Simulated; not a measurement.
GaP (I-4m2), the program with r2SCAN with spin-orbit coupling, rigid bands: Condition of this run: biaxial stress in (001) of -4.2 GPa (compression positive) (the target of the relaxation). band gap 1.28 eV, N_c = 1.14e19 cm⁻³ and N_v = 4.20e18 cm⁻³ at 300 K, conductivity masses along z (a = (0.00, 2.81, 2.64) Å; b = (2.81, 0.00, 2.64) Å; c = (2.81, 2.81, 0.00) Å) of 0.874 mₑ (electrons) and 0.194 mₑ (holes). Take k_BT = 0.02585 eV.

Task: A film of it is 8 nm thick, with its normal along the direction named. Estimate the confinement energies in an infinite well.

Result: ħ²π²/(2m t²) = 0.376 eV·nm²/(m/mₑ × t²) gives 6.72 meV for electrons and 30.3 meV for holes, so the gap would widen to about 1.32 eV. Finite barriers and nonparabolic bands lower this, and with several valleys or bands the heaviest mass along the normal sets the lowest level, not this average.

Task: What built-in voltage has an abrupt junction with N_A = 1e16 and N_D = 1e17 cm⁻³, all dopants ionised?

Result: V_bi = E_g/e − (k_BT/e) ln(N_c N_v/(N_A N_D)) = 1.28 − 0.02585 × 10.78 = 1.00 V. It follows the computed gap one for one.

Task: What thermal injection velocity √(2k_BT/πm) limits a ballistic channel along the direction named?

Result: 5.75e6 cm/s for electrons and 1.22e7 cm/s for holes, a ratio of √(m_h/m_e) = 0.471, for dilute carriers.

Rigid, parabolic bands with the computed gap; masses take one relaxation time for all states. Geometry: cell and atoms relaxed with PBEsol.
